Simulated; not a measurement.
Base system: SnTe in the rock salt structure (space group Fm-3m, No. 225; a = 6.4093 Å). Axes: x, y, z lie along the cube axes.

Method: PBE, no spin-orbit coupling, earlier PAW set.

Before the change:

Band gap: 0.05 eV

Modification: a pure shear with ε_xz = ε_zx = 0.0143; the atoms relax in the strained cell.

Estimate the effect on the energy relative to the base and band gap.

The energy rises by 1.4 meV/atom; the band gap goes from 0.05 eV to zero.

Spin-orbit coupling, missing from the scalar runs, can matter with Te. Stability against distortions was not tested. The final runs are not spin-polarised. A zero or small gap of SnTe can be the functional's error rather than a property of the material.
